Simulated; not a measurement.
Structures of equal composition on the (111) surface of fcc Pt: a pseudomorphic layer of Rh in the host's stacking; a pseudomorphic layer of Rh in the other hollow. The slabs share one bottom face, and each structure is named by its start. These are constructed structures in small cells; real faces may alloy, dewet or reconstruct in larger ones, and not all known structures of the face are among them. Slabs of six Pt planes (about 11 Å) with the Rh layer on top, Fermi-Dirac smearing of 0.1 eV. Bottom of the slabs: a bare face, its two planes held. Relaxed from the named starts with such symmetry as they have, on meshes of like density; energies extrapolated to zero smearing; no spin-orbit coupling, no U. Spin-polarised runs, if any, are marked in brackets, and their order is one that fits the cell; the others ran without spin.

Level of theory: PBE (plane waves to 420 eV, PAW).

Order them by energy per 1x1 cell (lowest first) at the level PBE.

a pseudomorphic layer of Rh in the host's stacking (0.000 eV), a pseudomorphic layer of Rh in the other hollow (0.088 eV)
